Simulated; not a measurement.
Structures of equal composition on the (111)A surface of 3C silicon carbide (Si plane on top): (√3x√3)R30° Pb adatom at H3; (√3x√3)R30° Pb adatom at T4. The slabs share one bottom face, and each structure is named by its start. These are constructed structures in small cells; real faces may alloy, dewet or reconstruct in larger ones, and not all known structures of the face are among them. Slabs of about 10 Å, Fermi-Dirac smearing of 0.025 eV. Bottom of the slabs: H caps. Relaxed from the named starts with such symmetry as they have, on meshes of like density; energies extrapolated to zero smearing; spin only where a row says so; no spin-orbit coupling, no U. Brackets mark spin-polarised runs, whose order is one that fits the cell. Where a second, spin-polarised start was run, the lower counts.

Method: r2SCAN, at the PBE geometry (plane waves to 500 eV, PAW).

Task: Put the candidates in order of energy per 1x1 cell, lowest first, for r2SCAN, at the PBE geometry.

Result: (√3x√3)R30° Pb adatom at T4 (0.000 eV [spin, 1.0 μB a cell], gap 0.43 eV on the mesh), (√3x√3)R30° Pb adatom at H3 (0.122 eV [spin, 1.0 μB a cell], gap 0.36 eV on the mesh)
